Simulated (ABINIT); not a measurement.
# A self-consistent single point of BaSn (Cmcm, 4 atoms in the cell) with ABINIT

Method of the run: PBEsol, norm-conserving pseudopotentials (PseudoDojo nc-sr-04 PBEsol standard) (plane waves; ABINIT).

The input file:

```
# BaSn, PseudoDojo nc-sr-04 PBEsol standard
pp_dirpath "./"
pseudos "Ba.upf, Sn.upf"
acell 3*1.0
rprim
         5.0702580246  -12.0241572556    0.0000000000
         5.0702580246   12.0241572556    0.0000000000
         0.0000000000    0.0000000000    8.9103232393
natom 4
ntypat 2
znucl 56 50
typat 1 1 2 2
xcart
         2.6830650000    4.6375433244    1.1787850000
         2.6830650000   -4.6375433244    3.5363550000
         2.6830650000    0.9170225892    1.1787850000
         2.6830650000   -0.9170225892    3.5363550000
      Angstrom
ecut 36
occopt 3
tsmear 0.00183747
nband 31
kptopt 1
ngkpt 5 5 5
nshiftk 1
shiftk 0 0 0
nstep 60
tolvrs 1.0e-11
prtwf 0
prtden 0
```

Output (repeated stretches shortened):

```
 Symmetries : space group Cm c m (# 63); Bravais oC (1-face-center ortho.)

 -outvars: echo values of preprocessed input variables --------
            acell      1.0000000000E+00  1.0000000000E+00  1.0000000000E+00 Bohr
             ecut      3.60000000E+01 Hartree
              ixc     -116133
         kptrlatt        5    0    0      0    5    0      0    0    5
          kptrlen      4.45516162E+01
            natom           4
            nband          31
            ngfft          72      72      50
             nkpt          27
            nstep          60
             nsym           8
           ntypat           2
           occopt           3
            rprim      5.0702580246E+00 -1.2024157256E+01  0.0000000000E+00
                       5.0702580246E+00  1.2024157256E+01  0.0000000000E+00
                       0.0000000000E+00  0.0000000000E+00  8.9103232393E+00
          spgroup          63
           tolvrs      1.00000000E-11
           tsmear      1.83747000E-03 Hartree
            typat      1  1  2  2
             xred      1.3558000059E-01  8.6442000378E-01  2.5000000218E-01
                       8.6442000378E-01  1.3558000059E-01  7.5000000218E-01
                       4.2794000187E-01  5.7206000250E-01  2.5000000218E-01
                       5.7206000250E-01  4.2794000187E-01  7.5000000218E-01
            znucl       56.00000   50.00000

== DATASET  1 ==================================================================

 Real(R)+Recip(G) space primitive vectors, cartesian coordinates (Bohr,Bohr^-1):
 R(1)=  5.0702580-12.0241573  0.0000000  G(1)=  0.0986143 -0.0415830  0.0000000
 R(2)=  5.0702580 12.0241573  0.0000000  G(2)=  0.0986143  0.0415830  0.0000000
 R(3)=  0.0000000  0.0000000  8.9103232  G(3)=  0.0000000  0.0000000  0.1122294
 Unit cell volume ucvol=  1.0864460E+03 bohr^3
 Angles (23,13,12)=  9.00000000E+01  9.00000000E+01  1.34272357E+02 degrees

 getcut: wavevector=  0.0000  0.0000  0.0000  ngfft=  72  72  50
         ecut(hartree)=     36.000   => boxcut(ratio)=   2.04282

12 -116133 3 -1 1938                          pspcod,pspxc,lmax,lloc,mmax
     nproj     2     2     2     2

12 -116133 3 -1 1630                          pspcod,pspxc,lmax,lloc,mmax
     nproj     2     2     2     2

   7.44461148E+03                                ecore*ucvol(ha*bohr**3)

_setup2: Arith. and geom. avg. npw (full set) are   11207.704   11207.697

--- !BeginCycle
solver: {iscf: 7, nstep: 60, nline: 4, wfoptalg: 0, }
tolerances: {tolvrs: 1.00E-11, }
...

     iter   Etot(hartree)      deltaE(h)  residm     vres2
 ETOT  1  -211.88665440706    -2.119E+02 5.451E-01 2.999E+02
 ETOT  2  -213.39224222367    -1.506E+00 1.661E-02 5.870E+02
 ETOT  3  -213.42166430743    -2.942E-02 6.869E-03 1.763E+02
 ETOT  4  -213.43172276278    -1.006E-02 1.503E-03 1.085E+00
 ETOT  5  -213.43189715619    -1.744E-04 1.679E-03 7.974E-01
 ETOT  6  -213.43195765750    -6.050E-05 5.926E-04 6.504E-02
   [... 11 lines left out ...]
 ETOT 18  -213.43196625239    -3.098E-12 4.383E-05 4.450E-10
 ETOT 19  -213.43196625239     1.450E-12 4.850E-05 1.710E-09
 ETOT 20  -213.43196625239    -1.137E-12 4.151E-05 7.223E-11
 ETOT 21  -213.43196625239    -4.945E-12 4.729E-05 1.031E-10
 ETOT 22  -213.43196625239     5.173E-12 4.197E-05 1.753E-12

 At SCF step   22       vres2   =  1.75E-12 < tolvrs=  1.00E-11 =>converged.

 Cartesian components of stress tensor (hartree/bohr^3)
  sigma(1 1)=  6.30715148E-05  sigma(3 2)=  0.00000000E+00
  sigma(2 2)=  4.82640520E-05  sigma(3 1)=  0.00000000E+00
  sigma(3 3)=  4.40084493E-05  sigma(2 1)=  0.00000000E+00

 ----iterations are completed or convergence reached----

 reduced coordinates (array xred) for    4 atoms
       0.135580000588      0.864420003777      0.250000002184
       0.864420003777      0.135580000588      0.750000002184
       0.427940001867      0.572060002498      0.250000002184
       0.572060002498      0.427940001867      0.750000002184
 cartesian forces (eV/Angstrom) at end:
    1     -0.00000000000000     0.06323469961543    -0.00000000000000
    2      0.00000000000000    -0.06323469961543     0.00000000000000
    3      0.00000000000000    -0.03776048361022     0.00000000000000
    4     -0.00000000000000     0.03776048361022     0.00000000000000
 frms,max,avg= 3.0067927E-02 6.3234700E-02   0.000E+00  0.000E+00  0.000E+00 e/A
 length scales=  1.000000000000  1.000000000000  1.000000000000 bohr
              =  0.529177208590  0.529177208590  0.529177208590 angstroms
 Fermi (or HOMO) energy (hartree) =   0.15887   Average Vxc (hartree)=  -0.33051
 Eigenvalues (hartree) for nkpt=  27  k points:
 kpt#   1, nband= 31, wtk=  0.00800, kpt=  0.0000  0.0000  0.0000 (reduced coord)
  -0.88376   -0.88189   -0.61671   -0.61328   -0.61107   -0.61090   -0.60899   -0.60787
  -0.60758   -0.60728   -0.60584   -0.60572   -0.34856   -0.33969   -0.33877   -0.33866
  -0.33265   -0.33186   -0.15591   -0.03779    0.10250    0.10767    0.11895    0.14875
   0.18717    0.19920    0.22277    0.22561    0.25561    0.26240    0.26464
      occupation numbers for kpt#   1
   2.00000    2.00000    2.00000    2.00000    2.00000    2.00000    2.00000    2.00000
   2.00000    2.00000    2.00000    2.00000    2.00000    2.00000    2.00000    2.00000
   2.00000    2.00000    2.00000    2.00000    2.00000    2.00000    2.00000    1.99190
   0.00000    0.00000    0.00000    0.00000    0.00000    0.00000    0.00000
 prteigrs : prtvol=0 or 1, do not print more k-points.

--- !EnergyTerms
comment             : Components of total free energy in Hartree
kinetic             :  1.06645690725291E+02
hartree             :  5.57797335986034E+01
xc                  : -5.67541830086475E+01
Ewald energy        : -1.23876578050419E+02
psp_core            :  6.85226064949515E+00
local_psp           : -1.32025982088928E+02
non_local_psp       : -7.00524501228388E+01
internal            : -2.13431508297445E+02
'-kT*entropy'       : -4.57954943983343E-04
total_energy        : -2.13431966252388E+02
total_energy_eV     : -5.80777916168831E+03
band_energy         : -1.93175607215205E+01
...

-Cartesian components of stress tensor (GPa)         [Pressure= -1.5235E+00 GPa]
- sigma(1 1)=  1.85562772E+00  sigma(3 2)=  0.00000000E+00
- sigma(2 2)=  1.41997719E+00  sigma(3 1)=  0.00000000E+00
- sigma(3 3)=  1.29477306E+00  sigma(2 1)=  0.00000000E+00

 Calculation completed.
```

The run converged in 22 iterations.

The starting cell comes from a database of computed structures (which also holds hypothetical and non-ambient phases and stackings), without a prior relaxation at this level.

Cost on one core of a shared machine: roughly 10 min.
